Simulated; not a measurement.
# Mg3Sb2, pressure series

Consider Mg₃Sb₂ (space group P-3m1, No. 164; a = 4.596 Å, c = 7.272 Å).

Cell and atoms are relaxed at each pressure.

Computed with PBE (plane waves to 420 eV, PAW, no SOC).

| pressure (GPa) | volume per atom (Å³/atom) |
|---|---|
| -2 | 28.081 |
| -1 | 27.292 |
| 0 | 26.603 |
| 4.2 | 24.460 |
| 9 | 22.784 |
| 18 | 20.664 |
| 30 | ? |
| 45 | 17.232 |
| 60 | 16.087 |

Task: Fit the third-order Birch–Murnaghan form P(V) = (3B₀/2)[(V₀/V)^(7/3) − (V₀/V)^(5/3)]·[1 + (3/4)(B₀′ − 4)((V₀/V)^(2/3) − 1)] (squares taken in P) to the rows shown and predict the withheld row.

Result: Least squares on the printed values gives V₀ = 26.611 Å³/atom, B₀ = 42.4 GPa, B₀′ = 4.1; this predicts 18.803 Å³/atom, and the run gives 18.810 Å³/atom, 0.007 higher.

Load acts through the strain it causes; cell and atoms are relaxed under it. Whether these cells are dynamically stable was not tested. No other phases were tried under pressure. The final runs are not spin-polarised.

The program is a quantum-chemistry and plane-wave code.
